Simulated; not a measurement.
Starting geometry of a relaxation of a model of amorphous In₉Ga₉Zn₉O₃₅H, as a machine-learned potential (CHGNet) left it. It is a model cell: composition and starting density were chosen by hand, and all elements were melted together. Formal charges leave 3 electrons over.

```xyz
63
Lattice="9.2324 0.0000 0.0000 0.0000 9.2324 0.0000 0.0000 0.0000 9.2324" Properties=species:S:1:pos:R:3 pbc="T T T"
In     2.5797     6.9324     5.0360
In     4.4518     3.0706     7.4108
In     2.0625     0.6808     0.0836
In     1.1403     6.5257     7.8919
In     0.7378     3.4318     8.0575
In     3.8514     4.8100     0.7152
In     7.7685     1.7296     6.0874
In     5.4149     0.1596     8.1218
In     1.6056     3.4343     4.9279
Ga     5.6964     7.1792     4.6519
Ga     4.4143     1.9406     1.7895
Ga     6.9316     0.7569     2.8596
Ga     7.5011     4.1413     2.7994
Ga     7.3953     5.0588     8.8578
Ga     1.8257     0.3326     6.2556
Ga     4.7552     6.6138     7.6767
Ga     0.7778     6.0541     1.8962
Ga     8.2951     8.2854     0.1760
Zn     0.5170     2.6521     2.1215
Zn     7.4207     1.9893     0.1903
Zn     6.4114     7.0246     1.6225
Zn     4.4237     1.1056     4.9592
Zn     8.0339     5.0388     5.5521
Zn     7.8884     7.9245     6.5390
Zn     8.8567     7.9514     3.7927
Zn     4.7813     4.0393     4.1138
Zn     3.7212     7.8435     1.9234
O      5.4892     8.0397     3.0132
O      7.6723     6.8219     8.2522
O      3.0394     6.3033     7.0582
O      0.4487     1.9513     0.3216
O      2.8005     3.5766     8.5887
O      2.9899     9.0506     4.9060
O      7.5342     6.8162     4.9123
O      7.7476     3.3962     7.9853
O      5.4921     7.8176     6.4532
O      8.4317     7.2330     1.8478
O      0.8815     8.2439     9.1005
O      7.0578     0.1378     1.0698
O      7.6426     0.2750     7.7456
O      7.8987     0.3495     4.3866
O      0.7812     7.9809     6.2588
O      1.2962     1.7469     3.6399
O      4.3573     5.9251     4.4745
O      0.7631     1.9116     6.3919
O      5.6529     1.5819     6.4606
O      5.3904     4.9270     8.2142
O      5.3726     1.6215     3.3447
O      6.6247     5.0335     1.4001
O      5.2299     2.0325     0.0833
O      0.5639     4.8200     6.3268
O      3.6044     3.0544     5.4301
O      0.2506     5.1626     0.1120
O      3.8010     3.5939     2.3843
O      0.1434     4.5027     2.8769
O      3.1831     0.6379     7.5921
O      3.2031     0.5093     1.7866
O      4.9346     7.5998     0.0632
O      2.5909     6.3565     1.2535
O      6.7934     3.9781     4.5062
O      1.2741     7.0544     3.4594
O      7.7151     2.4061     2.1651
H      2.0776     1.1958     3.4050
```

Method: PBE, scalar-relativistic without spin-orbit coupling (plane waves to 420 eV, PAW). Sampling: the zone centre alone; Fermi-Dirac width 0.02 eV; collinear spin, started from a total moment of 1 μB (at the end a net moment of 1.0 μB). The cell is held.

Neighbours within In-In 3.12 Å, In-Ga 2.90 Å, In-Zn 2.90 Å, In-O 2.74 Å, In-H 2.08 Å, Ga-Ga 2.68 Å, Ga-Zn 2.68 Å, Ga-O 2.32 Å, Ga-H 1.84 Å, Zn-Zn 2.68 Å, Zn-O 2.44 Å, Zn-H 1.84 Å, O-O 1.58 Å, O-H 1.16 Å, H-H 0.90 Å count as bonded. Two cations that share two anions don't count as bonded, nor two that share one unless they lie closer than In-In 3.04 Å, In-Ga 2.82 Å, In-Zn 2.82 Å, Ga-Ga 2.61 Å, Ga-Zn 2.61 Å, Zn-Zn 2.61 Å.

Task: What does the relaxation do?

Result: The energy falls by 8 meV/atom in 21 steps, and the largest force component goes from 0.57 to 0.027 eV/Å. Self-consistency was reached. Stress components of up to 3.4 GPa stay. Mean coordination at one set of cut-offs (metal atoms count anions alone where O, N, F or Cl are present): In 5.11 to 5.33, Ga 4.33 to 4.33, Zn 4.22 to 4.33, O 3.54 to 3.63, H 1.00 to 1.00.

Task: Which 12 atoms move most, and how (Å, apart from the cell's own change and a common shift)?

Result: 
```
atom     dx     dy     dz
----  -----  -----  -----
Zn27  -0.52   0.04   0.48
O44    0.10  -0.22   0.52
O28   -0.39  -0.33   0.03
H63    0.05   0.17  -0.28
Zn21  -0.22   0.22  -0.09
In1   -0.08  -0.25   0.09
O54    0.27   0.01  -0.01
In9    0.14   0.17  -0.15
Ga12   0.16   0.18   0.05
O30   -0.12   0.15   0.13
O43    0.08   0.15  -0.16
O61    0.16   0.14  -0.07
```
